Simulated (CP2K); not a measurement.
**Several settings converged on CuAu (P4mm, 2 atoms in the cell)**

```xyz
2
Lattice="2.8140 0.0000 0.0000 0.0000 2.8140 0.0000 0.0000 0.0000 3.6883" Properties=species:S:1:pos:R:3 pbc="T T T"
Cu     0.0000     0.0000     0.0500
Au     1.4070     1.4070     1.8442
```

Base method: PBEsol, GPW, TZVP-MOLOPT-SR-GTH basis, GTH-PBE potentials (GTH_POTENTIALS) (CP2K 2026.2).

Base settings: CUTOFF = 600 Ry; REL_CUTOFF = 50 Ry; SMEAR/METHOD = FERMI_DIRAC; ELECTRONIC_TEMPERATURE = 1160.45 K; KPOINTS/SCHEME = MONKHORST-PACK 5 5 4; GAMMA_CENTERED = T; XC_FUNCTIONAL = PBE:PBESOL; Cu/BASIS_SET = TZVP-MOLOPT-SR-GTH-q11; Cu/POTENTIAL = GTH-PBE-q11; Au/BASIS_SET = TZVP-MOLOPT-SR-GTH-q11.

**The k-point mesh**

Moved along: GAMMA_CENTERED.

The second cell is the first with its lattice scaled by 0.98.

Only quantities that move along the ladder and can be compared are tabulated.

| KPOINTS/SCHEME | free energy less the last step's (meV/atom) | energy of the compressed cell less the first (meV/atom) | pressure (GPa) | largest difference of a force vector from the last step's (eV/Å) |
|---|---|---|---|---|
| MONKHORST-PACK 2 2 2 | 999.77 | 90.06 | 10.36 | 0.036 |
| MONKHORST-PACK 3 3 3 | -159.99 | 36.61 | 1.06 | 0.008 |
| MONKHORST-PACK 5 5 4 | -69.04 | 33.12 | 0.49 | 0.007 |
| MONKHORST-PACK 6 6 4 | 0.66 | 37.39 | 1.33 | 0.005 |
| MONKHORST-PACK 6 6 5 | 0.00 | 36.26 | 1.15 | 0.000 |

Coarsest KPOINTS/SCHEME that holds the pressure within 1 GPa of the last step, with all finer ones: MONKHORST-PACK 3 3 3; the step before is off by 9.2 GPa.

Coarsest KPOINTS/SCHEME that holds the forces within 0.02 eV/Å of the last step, with all finer ones: MONKHORST-PACK 3 3 3; the step before is off by 0.036 eV/Å.

Coarsest KPOINTS/SCHEME that holds the free energy within 5 meV/atom: not settled: the last two steps differ by only 0.66 meV/atom, but their meshes are nearly the same. In the two ladders below, at other smearing widths, MONKHORST-PACK 6 6 5 is still 18.81 and 13.94 meV/atom above MONKHORST-PACK 11 11 8.

**The k-point mesh at a smearing width of 0.02 eV**

In this ladder: ELECTRONIC_TEMPERATURE = 232.09 K.

Only quantities that move along the ladder and can be compared are tabulated.

```tsv
KPOINTS/SCHEME	free energy less the last step's (meV/atom)	pressure (GPa)	largest difference of a force vector from the last step's (eV/Å)
MONKHORST-PACK 4 4 3	102.51	1.86	0.002
MONKHORST-PACK 6 6 5	18.81	1.15	0.003
MONKHORST-PACK 7 7 6	-17.06	0.94	0.012
MONKHORST-PACK 11 11 8	0.00	0.86	0.000
```

Coarsest KPOINTS/SCHEME that holds the forces within 0.01 eV/Å: not settled: the last two steps still differ by 0.012 eV/Å, over half the tolerance, so the ladder does not show it.

Coarsest KPOINTS/SCHEME that holds the pressure within 0.2 GPa of the last step, with all finer ones: MONKHORST-PACK 7 7 6; the step before is off by 0.29 GPa.

Coarsest KPOINTS/SCHEME that holds the free energy within 5 meV/atom: not settled: the last two steps still differ by 17 meV/atom, over half the tolerance, so the ladder does not show it.

**The k-point mesh at a smearing width of 0.3 eV**

In this ladder: ELECTRONIC_TEMPERATURE = 3481.36 K.

Only quantities that move along the ladder and can be compared are tabulated.

| KPOINTS/SCHEME | free energy less the last step's (meV/atom) | pressure (GPa) |
|---|---|---|
| MONKHORST-PACK 4 4 3 | 78.60 | 2.30 |
| MONKHORST-PACK 6 6 5 | 13.94 | 1.70 |
| MONKHORST-PACK 7 7 6 | -7.13 | 1.30 |
| MONKHORST-PACK 11 11 8 | 0.00 | 1.44 |

Coarsest KPOINTS/SCHEME that holds the pressure within 0.5 GPa of the last step, with all finer ones: MONKHORST-PACK 6 6 5; the step before is off by 0.86 GPa.

Coarsest KPOINTS/SCHEME that holds the free energy within 5 meV/atom: not settled: the last two steps still differ by 7.1 meV/atom, over half the tolerance, so the ladder does not show it.

On the base run: the starting cell has typed, rounded lattice constants, without a prior relaxation at this level. Its lattice was rescaled by up to half a per cent. One atom was moved a little off its site on purpose. Spin polarisation is off. Values carry the incompleteness of an atom-centred basis. The potentials were made for another functional than the one used. Without a gap this mesh is coarse (it stands for a supercell whose shortest vector is 14 Å).
